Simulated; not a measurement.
**GaN under a change: uniaxial strain ε_zz = +2.50 %**

Consider GaN in the zinc blende structure (space group F-43m, No. 216; a = 4.549 Å). Axes: x, y, z lie along the cube axes.

The change: the cell is stretched by 2.50 % along z with no lateral relaxation; the atoms relax in the strained cell.

Calculations: PBE, scalar-relativistic without spin-orbit coupling. k-mesh 12×12×12 (Γ-centred); smearing 0.05 eV (Fermi–Dirac).

The volume per atom rises by 0.294 Å³ to 12.06 Å³ and the space group goes from F-43m (No. 216) to I-4m2 (No. 119). The shortest interatomic distance increases by 0.0165 Å to 1.986 Å and the energy rises by 5.7 meV/atom. The pressure (mean of the normal stresses, compression positive) goes from zero to -4.05 GPa and the band gap decreases by 0.20 eV, from 1.54 eV to 1.34 eV. The gap character stays direct at Γ and the electron mass becomes 0.13 mₑ along z, 0.13 mₑ across (at Γ) (base: 0.14 mₑ (at Γ)). The valence-band top at Γ (three highest levels, from the VBM) goes from 0.00, 0.00, 0.00 eV to 0.00, 0.00, -0.12 eV and the stress (xx, yy, zz, yz, xz, xy; compression positive) comes out as (-2.98, -2.98, -6.20, 0.00, 0.00, 0.00) GPa.

Masses are band curvatures over ±0.01 Å⁻¹ around the edge. Whether these cells are dynamically stable was not tested. This is not the structure that GaN has at room temperature and ambient pressure. Labels are those of the standard path for the cell's own space group.
